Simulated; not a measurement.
## SiC, response to strain

The parent structure is SiC (space group P6_3mc, No. 186; a = 3.0781 Å, c = 10.0760 Å). Axes: x lies along a and z along c of the hexagonal cell.

Strains are applied to the cell and any free atomic positions relax.

Computed with PBEsol (PAW; 420 eV plane waves; scalar-relativistic without spin-orbit coupling).

```csv
case,width of the top valence band,band gap,smallest direct gap,shortest interatomic distance
base,2.47 eV,2.12 eV,3.24 eV,1.883 Å
uniaxial strain ε_zz = +0.75 %,2.51 eV,2.07 eV,3.21 eV,1.886 Å
uniaxial strain ε_zz = +1.50 %,2.55 eV,2.02 eV,3.19 eV,1.889 Å
uniaxial strain ε_zz = +2.25 %,2.59 eV,1.97 eV,3.16 eV,1.892 Å
uniaxial strain ε_zz = +3.00 %,2.62 eV,1.92 eV,3.13 eV,1.894 Å
```

No phonon test of stability was made.
